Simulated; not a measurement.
Pulling apart bcc Mo on a (211) plane

A periodic column of 10 atoms of bcc Mo on a (211) plane, 12.9 Å high with a cross-section of 12.24 Å², is opened rigidly by δ between two planes (Mo and Mo) that lie 1.29 Å apart in the crystal; no atom relaxes. E is the energy per area over the closed crystal. It reaches 6.22 J/m² at δ = 3.5 Å and 6.421 J/m² at 7 Å, which is taken as W, the work of separation into unrelaxed faces. Rose's binding relation, made for metals, has E = W·[1 - (1 + t)·exp(-t)] with t = δ/λ, so each row gives a t, and t should be a line through zero in δ. At large t a small error in W moves t much: 1 % in W is about 0.05 at t = 3. Calculation: PBE (plane waves to 420 eV, PAW). All rows share a 15×9×4 k mesh and Fermi-Dirac smearing of 0.1 eV (energies taken to zero smearing), without spin polarisation or spin-orbit coupling.

| δ (Å) | t | E (J/m²) |
|---|---|---|
| 0.30 | 0.46 | 0.502 |
| 0.45 | 0.69 | 0.980 |
| 0.60 | 0.92 | 1.516 |
| 0.80 | 1.24 | 2.249 |
| 1.00 | 1.55 | 2.941 |
| 1.70 | ? | ? |

Taking a straight line for t over the 5 complete rows: With u = δ - 0.63, the rows have u = -0.33000, -0.18000, -0.03000, 0.17000, 0.37000. Means: u 0, t 0.972. About the means, the sum of products is 0.48070 and the sum of squares of u is 0.30800; the slope is their ratio. Least squares gives t = 0.972 + 1.561·u. Residuals (row less fit): 0.003, -0.001, -0.005, 0.003, 0.000; standard error 0.004 (degrees of freedom: 3). The slope gives λ = 0.64 Å, and the line's value at δ = 0 is -0.01, where the relation has zero. The relation's largest opening stress is W/(e·λ) = 6.421/(2.718 × 0.64) × 10 = 37 GPa; the steepest step between computed openings has 37 GPa.

What does the fit predict for t at δ = 1.70, and how far is the calculated value from it?

u = 1.07000, so t = 0.972 + 1.561 × 1.07000 = 2.642. The calculation gives 2.59, 0.052 below the prediction (2.4 % of the range of t in the table). The row lies outside the fitted rows, so this is an extrapolation.

 Openings of 0.15, 1.3, 2.2 and 2.8 Å were run too and aren't shown. Only series are tabulated where E rises all the way to W of 0.6 J/m² or more and the shown t lie near a line through zero, so the table doesn't show how often the relation holds.

In energy, the predicted t means E = 6.421 × [1 - (1 + 2.64)·exp(-2.64)] = 4.75 J/m², against 4.69 J/m² from the run.

Each row is one calculation, so residuals can be the form's limits or numerical noise.
